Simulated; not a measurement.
Amorphous In24O37Ba

The cell was made by melting and quenching with the CHGNet potential and then relaxed with DFT. O atoms were pushed apart under 1.9 Å during the dynamics, to hinder bonds among them. The hot cell started wider than the set density and was brought back towards it in steps. It is the lowest in DFT energy of 2 quenches. It is a model cell: composition and starting density were chosen by hand, and all elements were melted together. No dispersion term was used.

Methods: PBE, scalar-relativistic without spin-orbit coupling; r2SCAN, scalar-relativistic without spin-orbit coupling; HSE06, scalar-relativistic without spin-orbit coupling. Geometry, pressure, stress and energy are those of the PBE run. Its sampling: a 2×2×2 Γ-centred mesh; Fermi-Dirac width 0.02 eV; no spin polarisation. Other functionals are single points at the zone centre (r2SCAN at 500 eV; exact exchange cut at the cell's faces), free to take moments where seeds were set. At PBE the levels at the filled edge of the gap are localised (band-tail or defect states).

- Number of atoms in the cell = 62
- Density (held, not predicted) = 6.49 g/cm³
- Volume per atom = 97.0 bohr^3
- Pressure on a 2×2×2 Γ-centred mesh = 0.45 GPa
- Largest force and stress component on that mesh (the relaxation ran on the zone centre alone) = 0.10 eV/Å and 0.5 GPa
- Energy relative to bixbyite In2O3 + rock-salt BaO (lowest mix at this level among the phases computed, not always the ambient ones) = 0.130 eV/atom
- Level gap on a 2×2×2 Γ-centred mesh (PBE) = 0.56 eV
- Level gap at the zone centre (PBE) = 0.58 eV
- Level gap at the zone centre (r2SCAN) = 0.98 eV
- Level gap at the zone centre (HSE06) = 1.89 eV

Bonds are counted up to In-In 3.12 Å, In-O 2.76 Å, In-Ba 3.93 Å, O-O 1.58 Å, O-Ba 3.37 Å, Ba-Ba 4.73 Å. Two cations that share two anions don't count as bonded, nor two that share one unless they lie closer than In-In 3.04 Å, In-Ba 3.82 Å, Ba-Ba 4.60 Å.

```yaml
Mean coordination of In by anions: 5.42 (1 with 4, 12 with 5, 11 with 6); 2 close contacts or bonds to cations besides
Mean coordination of O: 3.68 (12 with 3, 25 with 4)
Mean coordination of Ba by anions: 6.00 (1 with 6); 2 close contacts or bonds to cations besides
Mean In-O bond: 2.206 Å (spread 0.122 Å, 130 counted)
Mean O-Ba bond: 2.702 Å (spread 0.134 Å, 6 counted)
```

Its density started from a set value of 6.49 g/cm³. The simulated quench (nominally 280 K/ps over its main leg) is rapid and tends to freeze in more defects than a deposited or slowly cooled glass has. One small periodic cell is one sample of the glass; other quenches scatter about these values. The volume was held where the preparation left it and the shape relaxed, at a PBE pressure of 0.4 GPa. Stress components on the final sampling reach 0.5 GPa.
